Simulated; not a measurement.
## Several settings converged on HfO₂ (Fm-3m, 3 atoms in the cell)

```
CELL_PARAMETERS angstrom
      0.00000     2.53238     2.53238
      2.53238     0.00000     2.53238
      2.53238     2.53238     0.00000
ATOMIC_POSITIONS crystal
  Hf 0.00000 0.00000 0.00000
  O  0.25000 0.25000 0.25000
  O  0.75000 0.75000 0.75000
```

Base method: PBE (plane waves, PAW).

Base settings: basis.ecutwfc = 420 eV; kpoints.mp_grid.grid = 8 8 8; hamiltonian.xc = pbe; hamiltonian.pseudopotentials = {kind: paw} (the program's default PAW files); scf.occupations.method = fermi_dirac; scf.occupations.width = 0.02 eV.

The count of work is k-points × plane waves × bands × iterations; it is no time. Core times come from one kind of shared machine, to one figure; runs under 30 s give none.

**Zone-centre phonons against the cutoff**

In this ladder: scf.occupations.method = fixed; scf.occupations.width = default; phonons.method = dfpt; phonons.dielectric = true; phonons.rigid_motions = translations.

The mesh stays at the base's, so the ladder's end is converged at best in this setting alone.

Frequencies are those of the unrelaxed cell, without the LO-TO term of polar crystals.

Only quantities that move along the ladder and can be compared are tabulated.

ε∞ and Born charges come from denser meshes that the program picks itself.

```tsv
basis.ecutwfc	highest zone-centre frequency (cm⁻¹)	lowest optical frequency (cm⁻¹)	largest Born charge (mean of the diagonal) (e)	mean ε∞
210 eV	429.8	108.3	5.988	5.299
250 eV	616.7	266.9	5.548	5.325
295 eV	595.1	248.3	5.523	5.299
355 eV	575.4	227.6	5.550	5.297
420 eV	579.7	235.9	5.549	5.291
505 eV	580.4	236.7	5.549	5.290
630 eV	580.4	236.6	5.549	5.290
```

Coarsest basis.ecutwfc that holds the lowest optical frequency within 1 cm⁻¹ of the last step, with all finer ones: 420 eV; the step before is off by 9.1 cm⁻¹.

Coarsest basis.ecutwfc that holds the highest zone-centre frequency within 1 cm⁻¹ of the last step, with all finer ones: 420 eV; the step before is off by 5.1 cm⁻¹.

Coarsest basis.ecutwfc that holds the mean ε∞ within 0.01 of the last step, with all finer ones: 295 eV; the step before is off by 0.036.

**Zone-centre phonons against the SCF threshold**

In this ladder: scf.occupations.method = fixed; scf.occupations.width = default; phonons.method = dfpt; phonons.dielectric = true; phonons.rigid_motions = translations.

The mesh stays at the base's, so the ladder's end is converged at best in this setting alone.

Only quantities that move along the ladder and can be compared are tabulated.

ε∞ and Born charges come from denser meshes that the program picks itself.

| scf.convergence.dr2_threshold | largest Born charge (mean of the diagonal) (e) |
|---|---|
| 0.001 eV | 5.641 |
| 1e-05 eV | 5.549 |
| 1e-07 eV | 5.550 |
| 1e-09 eV | 5.549 |
| 1e-11 eV | 5.550 |

Coarsest scf.convergence.dr2_threshold that holds the largest Born charge (mean of the diagonal) within 0.05 e of the last step, with all finer ones: 1e-05 eV; the step before is off by 0.091 e.

**The size of the supercell around a displaced atom**

On HfO2 (Fm-3m, 6 atoms in the cell), and larger cells.

Steps: 2 x 1 x 1 supercell, one O atom moved by 0.02 angstrom along z; 2 x 2 x 1 supercell, one O atom moved by 0.02 angstrom along z; and so on, with the mesh thinned in proportion.

Only quantities that move along the ladder and can be compared are tabulated.

```csv
atoms,largest change of a force by the displacement (eV/Å),count of work / last,core time / last (rough)
6,0.2545,0.068,–
12,0.2605,0.12,0.05
24,0.2606,0.25,0.1
54,0.2652,1.0,1
```

Smallest size that holds the largest change of a force by the displacement within 0.002 eV/Å: not settled: the last two steps still differ by 0.0047 eV/Å, over half the tolerance, so the ladder does not show it.

On the base run: the starting cell has typed, rounded lattice constants, without a prior relaxation at this level. Its lattice was rescaled by up to half a per cent. In the base run, with a pressure of about 5 GPa the cell is away from its equilibrium volume at this level.

Keys are those of the program.
